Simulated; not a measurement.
## Hypothetical fluorite ZrSe2, pressure series

Take ZrSe₂ in the fluorite structure (space group Fm-3m, No. 225; a = 6.508 Å; a hypothetical phase, not in the database extracts checked) as the base.

Cell and atoms are relaxed at each pressure.

All numbers come from PBEsol/PAW, no spin-orbit coupling, earlier PAW set.

Notes on the quantities. enthalpy: H = E + PV relative to the base's energy.

```tsv
variant	enthalpy	density
base	–	6.00 g/cm³
pressure −2 GPa	-0.29 eV/atom	5.87 g/cm³
pressure −1 GPa	-0.14 eV/atom	?
pressure 3 GPa	+0.42 eV/atom	6.19 g/cm³
pressure 7 GPa	+0.97 eV/atom	6.42 g/cm³
pressure 15 GPa	+2.01 eV/atom	6.81 g/cm³
pressure 30 GPa	+3.82 eV/atom	7.43 g/cm³
pressure 50 GPa	+6.04 eV/atom	8.10 g/cm³
pressure 75 GPa	+8.58 eV/atom	8.81 g/cm³
pressure 100 GPa	+10.94 eV/atom	9.41 g/cm³
```

**Question.** Some entries are withheld; estimate them.

**Answer.** 
- pressure −1 GPa, density: 5.94 g/cm³

Load acts through the strain it causes; cell and atoms are relaxed under it. Whether these cells are dynamically stable was not tested. No other phases were tried under pressure. All final runs are without spin polarisation.
